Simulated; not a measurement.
Base system: BN in the h-BN type structure (space group P6_3/mmc, No. 194; a = 2.5005 Å, c = 6.4117 Å).

Perturbation: a hydrostatic pressure of 9 GPa.

Levels (PAW): PBEsol-D3(BJ) (420 eV, no SOC); r2SCAN (500 eV, scalar-relativistic without spin-orbit coupling).

The geometry is relaxed with PBEsol-D3(BJ).

| Property | Value |
|---|---|
| PBEsol-D3(BJ) electron mass | 0.32, 0.73, 1.9 mₑ |
| PBEsol-D3(BJ) lowest conduction level above the VBM at special points | M 3.95 eV; H 4.37 eV; L 4.46 eV; K 5.28 eV |
| PBEsol-D3(BJ) smallest direct gap | 4.24 eV |

Task: Predict the electron mass, lowest conduction level above the VBM at special points and smallest direct gap from r2SCAN.

Result: The electron mass (principal values) goes from 0.32, 0.73, 1.9 mₑ to 0.32, 0.76, 1.8 mₑ; the lowest conduction level above the VBM at special points changes from M 3.95 eV; H 4.37 eV; L 4.46 eV; K 5.28 eV to M 4.66 eV; H 5.13 eV; L 5.17 eV; K 6.03 eV; the smallest direct gap rises by 0.71 eV (4.24 eV → 4.95 eV).

Higher levels are single points at the geometry relaxed with the first level. Masses are band curvatures over ±0.01 Å⁻¹ around the edge. No symmetry-breaking start was tried, so stability is untested.
